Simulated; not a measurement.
CsCl-type CoAl, treated with PBE (PAW).

Numerical settings: plane-wave cutoff 520 eV, 22×22×22 k mesh, Fermi–Dirac smearing of 0.04 eV width (set automatically), no spin polarisation, scalar-relativistic PAW data made under PBE.

Computed at the level's own relaxed cell.

Hill averages of the elastic tensor: K = 179.2 GPa, G = 115.2 GPa. Volume 11.599 Å³/atom, mean atomic mass 42.957 u.

Task: Work out the density, the sound velocities of a polycrystal and the elastic Debye temperature, and Pugh's ratio at this level.

Result: ρ = 1.66054 × 42.957/11.599 = 6.150 g/cm³. v_l = √[(K + 4G/3)/ρ] = 7.356 km/s and v_t = √(G/ρ) = 4.328 km/s. The mean follows from 3/v_m³ = 1/v_l³ + 2/v_t³: v_m = 4.797 km/s. Θ_D = (ħ/k_B) v_m (6π²/V)^(1/3) = 76.38 K Å s/km × 4.797 × 1.7219 Å⁻¹ = 631 K, counting all atoms of the cell. K/G = 1.56, to be set beside Pugh's rough bound of 1.75 between brittle and ductile metals.

The program is a code for electronic structure.
